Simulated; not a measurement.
Electronic density of states of amorphous silicon oxide (Si24O49), density 2.20 g/cm³, on a 2×2×2 Γ-centred mesh with a Gaussian width of 0.1 eV; energies count from the Fermi level, whose place inside the gap is arbitrary. Cell and mesh are small, so fine structure isn't converged. All values below come from PBE, scalar-relativistic without spin-orbit coupling (plane waves to 420 eV, PAW). Sampling: a 2×2×2 Γ-centred mesh; Fermi-Dirac width 0.01 eV; collinear spin, started from moments on atoms (at the end a net moment of 0.0 μB, with unpaired spins of both signs, a broken-symmetry state; no other order was tried). The usual formal charges leave 2 holes over, so the level spacing at the Fermi energy parts defect or band states and needn't be the band gap. In the spin-polarised cell the level spacing at the Fermi energy can part levels of unlike spin. At PBE the levels at both edges of the gap are localised (band-tail or defect states).

Preparation: random packing, a CHGNet melt and quench, and a DFT relaxation. O atoms were pushed apart under 1.9 Å during the dynamics, to hinder bonds among them. The hot cell started wider than the set density and was brought back towards it in steps. It is the lowest in DFT energy of 2 quenches. It is a model cell: composition and starting density were chosen by hand, and all elements were melted together. No dispersion term was used. Its density started from a set value of 2.20 and ended at 2.20 g/cm³. The quench (nominally 400 K/ps over its main leg) was far faster than any real one, so the model tends to hold more defects than a real film. One small periodic cell is one sample of the glass; other quenches scatter about these values. The volume was held where the preparation left it, at a PBE pressure of -2.1 GPa (tension). Stress components on the final sampling reach 5.0 GPa.

| E - EF (eV) | states/(eV atom) |
|---|---|
| -12.00 | 0.00 |
| -11.90 | 0.00 |
| -11.80 | 0.00 |
| -11.70 | 0.00 |
| -11.60 | 0.00 |
| -11.50 | 0.00 |
| -11.40 | 0.00 |
| -11.30 | 0.00 |
| -11.20 | 0.00 |
| -11.10 | 0.00 |
| -11.00 | 0.00 |
| -10.90 | 0.00 |
| -10.80 | 0.00 |
| -10.70 | 0.00 |
| -10.60 | 0.00 |
| -10.50 | 0.00 |
| -10.40 | 0.00 |
| -10.30 | 0.00 |
| -10.20 | 0.00 |
| -10.10 | 0.00 |
| -10.00 | 0.00 |
| -9.90 | 0.00 |
| -9.80 | 0.00 |
| -9.70 | 0.00 |
| -9.60 | 0.01 |
| -9.50 | 0.07 |
| -9.40 | 0.16 |
| -9.30 | 0.21 |
| -9.20 | 0.20 |
| -9.10 | 0.17 |
| -9.00 | 0.16 |
| -8.90 | 0.20 |
| -8.80 | 0.23 |
| -8.70 | 0.25 |
| -8.60 | 0.20 |
| -8.50 | 0.14 |
| -8.40 | 0.16 |
| -8.30 | 0.18 |
| -8.20 | 0.17 |
| -8.10 | 0.16 |
| -8.00 | 0.18 |
| -7.90 | 0.20 |
| -7.80 | 0.22 |
| -7.70 | 0.20 |
| -7.60 | 0.18 |
| -7.50 | 0.18 |
| -7.40 | 0.21 |
| -7.30 | 0.20 |
| -7.20 | 0.16 |
| -7.10 | 0.13 |
| -7.00 | 0.15 |
| -6.90 | 0.21 |
| -6.80 | 0.25 |
| -6.70 | 0.22 |
| -6.60 | 0.20 |
| -6.50 | 0.20 |
| -6.40 | 0.19 |
| -6.30 | 0.17 |
| -6.20 | 0.26 |
| -6.10 | 0.40 |
| -6.00 | 0.53 |
| -5.90 | 0.58 |
| -5.80 | 0.59 |
| -5.70 | 0.63 |
| -5.60 | 0.63 |
| -5.50 | 0.63 |
| -5.40 | 0.68 |
| -5.30 | 0.57 |
| -5.20 | 0.45 |
| -5.10 | 0.42 |
| -5.00 | 0.32 |
| -4.90 | 0.09 |
| -4.80 | 0.01 |
| -4.70 | 0.00 |
| -4.60 | 0.06 |
| -4.50 | 0.21 |
| -4.40 | 0.20 |
| -4.30 | 0.12 |
| -4.20 | 0.18 |
| -4.10 | 0.25 |
| -4.00 | 0.24 |
| -3.90 | 0.27 |
| -3.80 | 0.33 |
| -3.70 | 0.38 |
| -3.60 | 0.41 |
| -3.50 | 0.44 |
| -3.40 | 0.54 |
| -3.30 | 0.60 |
| -3.20 | 0.67 |
| -3.10 | 0.72 |
| -3.00 | 0.76 |
| -2.90 | 0.83 |
| -2.80 | 0.73 |
| -2.70 | 0.65 |
| -2.60 | 0.74 |
| -2.50 | 0.84 |
| -2.40 | 0.89 |
| -2.30 | 0.92 |
| -2.20 | 0.94 |
| -2.10 | 0.89 |
| -2.00 | 0.84 |
| -1.90 | 0.87 |
| -1.80 | 0.86 |
| -1.70 | 0.82 |
| -1.60 | 0.82 |
| -1.50 | 0.85 |
| -1.40 | 0.90 |
| -1.30 | 0.90 |
| -1.20 | 0.89 |
| -1.10 | 0.86 |
| -1.00 | 0.76 |
| -0.90 | 0.79 |
| -0.80 | 0.88 |
| -0.70 | 0.89 |
| -0.60 | 0.72 |
| -0.50 | 0.42 |
| -0.40 | 0.11 |
| -0.30 | 0.02 |
| -0.20 | 0.06 |
| -0.10 | 0.06 |
| 0.00 | 0.02 |
| 0.10 | 0.06 |
| 0.20 | 0.06 |
| 0.30 | 0.01 |
| 0.40 | 0.00 |
| 0.50 | 0.01 |
| 0.60 | 0.06 |
| 0.70 | 0.05 |
| 0.80 | 0.01 |
| 0.90 | 0.00 |
| 1.00 | 0.00 |
| 1.10 | 0.00 |
| 1.20 | 0.00 |
| 1.30 | 0.00 |
| 1.40 | 0.00 |
| 1.50 | 0.00 |
| 1.60 | 0.00 |
| 1.70 | 0.00 |
| 1.80 | 0.00 |
| 1.90 | 0.00 |
| 2.00 | 0.00 |
| 2.10 | 0.00 |
| 2.20 | 0.00 |
| 2.30 | 0.00 |
| 2.40 | 0.00 |
| 2.50 | 0.00 |
| 2.60 | 0.00 |
| 2.70 | 0.00 |
| 2.80 | 0.00 |
| 2.90 | 0.00 |
| 3.00 | 0.00 |
| 3.10 | 0.00 |
| 3.20 | 0.00 |
| 3.30 | 0.00 |
| 3.40 | 0.00 |
| 3.50 | 0.00 |
| 3.60 | 0.00 |
| 3.70 | 0.00 |
| 3.80 | 0.00 |
| 3.90 | 0.00 |
| 4.00 | 0.00 |
| 4.10 | 0.00 |
| 4.20 | 0.00 |
| 4.30 | 0.00 |
| 4.40 | 0.00 |
| 4.50 | 0.00 |
| 4.60 | 0.00 |
| 4.70 | 0.01 |
| 4.80 | 0.02 |
| 4.90 | 0.00 |
| 5.00 | 0.00 |
| 5.10 | 0.01 |
| 5.20 | 0.04 |
| 5.30 | 0.05 |
| 5.40 | 0.06 |
| 5.50 | 0.06 |
| 5.60 | 0.05 |
| 5.70 | 0.06 |
| 5.80 | 0.08 |
| 5.90 | 0.10 |
| 6.00 | 0.10 |
| 6.10 | 0.08 |
| 6.20 | 0.07 |
| 6.30 | 0.06 |
| 6.40 | 0.08 |
| 6.50 | 0.13 |
| 6.60 | 0.15 |
| 6.70 | 0.17 |
| 6.80 | 0.16 |
| 6.90 | 0.17 |
| 7.00 | 0.19 |
| 7.10 | 0.17 |
| 7.20 | 0.16 |
| 7.30 | 0.18 |
| 7.40 | 0.23 |
| 7.50 | 0.22 |
| 7.60 | 0.23 |
| 7.70 | 0.26 |
| 7.80 | 0.32 |
| 7.90 | 0.36 |
| 8.00 | 0.40 |
| 8.10 | 0.47 |
| 8.20 | 0.52 |
| 8.30 | 0.53 |
| 8.40 | 0.50 |
| 8.50 | 0.53 |

The level spacing at the Fermi energy on this mesh is 0.30 eV; the broadening fills part of it in the curve.
